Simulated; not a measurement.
The starting structures come from a database of crystals and need not be the phases stable at ambient conditions.

 Where the default PAW files enter, the runs use the earlier of the program's two default sets.

Crystal: GaAs (P6_3mc, wurtzite, not sure to be the ambient phase, 4 atoms a cell, 22.7 Å³ an atom); both levels run on this one cell.

Complex bands along the normal of (001) by the program (plane waves, PAW, no spin-orbit coupling). r2SCAN gives a gap of 0.97 eV and a slowest mid-gap decay of 0.059 1/Å.

Question: What does PBE give on the same cell, and what does that do to the current through 2 nm?

Answer: Gap 0.47 eV, κ = 0.035 1/Å. The mid-gap transmission through 2 nm changes by exp(2 × 20 × (0.059 − 0.035)) = a factor of 2.6 against r2SCAN.

The program is a first-principles code.
